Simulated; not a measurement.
Reference: GaN (F-43m), r2SCAN with spin-orbit coupling, rigid bands (plane waves, PAW); axes and stresses refer to this cell.

```
CELL_PARAMETERS angstrom
      0.00000     2.24906     2.24906
      2.24906     0.00000     2.24906
      2.24906     2.24906     0.00000
ATOMIC_POSITIONS crystal
  Ga 0.00000 0.00000 0.00000
  N  0.25000 0.25000 0.25000
```

The band gap is 2.17 eV. The Seebeck coefficient, n-type 1e19 cm⁻³ is -106 μV/K and the hole conductivity mass is 0.96 mₑ.

```
Change                                                         band gap  Seebeck coefficient, n-type 1e19 cm⁻³  hole conductivity mass
-------------------------------------------------------------  --------  -------------------------------------  ----------------------
biaxial stress in (111) of -16 GPa (compression positive)       1.44 eV                               -89 μV/K                 0.58 mₑ
uniaxial stress along [001] of -20 GPa (compression positive)   1.63 eV                               -95 μV/K                 0.69 mₑ
uniaxial stress along [001] of 12 GPa (compression positive)    1.99 eV                              -109 μV/K                 0.51 mₑ
uniaxial stress along [001] of 4 GPa (compression positive)           ?                                      ?                 0.75 mₑ
uniaxial stress along [110] of 12 GPa (compression positive)          ?                              -109 μV/K                 0.56 mₑ
uniaxial stress along [111] of 4 GPa (compression positive)           ?                              -107 μV/K                 0.77 mₑ
```

Task: Complete the blanks.

Result: 
- uniaxial stress along [001] of 4 GPa (compression positive), band gap: 2.11 eV
- uniaxial stress along [001] of 4 GPa (compression positive), Seebeck coefficient, n-type 1e19 cm⁻³: -107 μV/K
- uniaxial stress along [110] of 12 GPa (compression positive), band gap: 2.05 eV
- uniaxial stress along [111] of 4 GPa (compression positive), band gap: 2.15 eV

Masses are for dilute carriers at 300 K, harmonic means over directions unless an axis is named. Seebeck coefficients are for the stated density at 300 K, with one relaxation time for all states and whether or not that doping can be reached. Stresses and pressures are the targets of the relaxation.  The structure type is held under load, also where the real crystal would transform.

GaN (F-43m) is not the form stable at room temperature and pressure; it is a metastable, high-pressure, high- or low-temperature or hypothetical form.
